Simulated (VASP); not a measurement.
## Li2S: stress against strain

Li2S (antifluorite, Fm-3m, 15.511 Å³/atom and stress up to 0.21 GPa in the relaxed cell, cube axes along x, y and z) under a strain ε along a cube axis (axis z), the other axes held. PBE in VASP (plane waves, PAW), 600 eV, 10×10×10 Γ-centred mesh, Gaussian smearing 0.05 eV; ions are relaxed, or left where forces stay under 0.02 eV/Å, within the symmetry of each cell. Stress is positive for a compressed cell.

Here s stands for strain and y for stress zz.

| strain (%) | stress zz (GPa) |
|---|---|
| -3.00 | ? |
| -1.50 | 1.08 |
| -1.00 | 0.64 |
| -0.50 | 0.22 |
| 0.00 | -0.21 |
| 0.50 | -0.62 |
| 1.00 | -1.03 |
| 1.50 | -1.43 |

### Question
Fit y against s with a straight line, and predict the withheld value at s = -3.00.

### Answer
Means: s 0, y -0.193. About the means, the sum of products is -5.8550 and the sum of squares of s is 7.0000; the slope is their ratio. Least squares gives y = -0.193 - 0.8364·s. Residuals (row less fit): 0.018, -0.003, -0.005, -0.017, -0.009, -0.001, 0.018; standard error 0.015 (degrees of freedom: 5). The slope gives the elastic constant C11 = 83.6 ± 0.5 GPa (± standard error of the fit, which holds the terms cut off). At the withheld row, y = -0.193 - 0.8364 × (-3.0) = 2.316 GPa. The calculation gives 2.41 GPa, 0.094 GPa above the prediction (2.4 % of the range of y in the table). The row lies outside the fitted rows, so this is an extrapolation. From the scatter of the fitted rows alone, a prediction at this place has a standard error of 0.023 GPa, so the miss is 4.1 times that.

A polynomial of degree 2 through the 12 other runs of the series gives 2.41 there, so most of the miss is curvature that the fit leaves out. Rows are the converged runs of the series near zero and its far end, less any whose ions stayed unrelaxed beside relaxed ones; series whose fitted rows scatter by over a few per cent of the range, as at a crossing or softening among them, aren't shown in this form. Most that stay on the fit to the last digits aren't either.
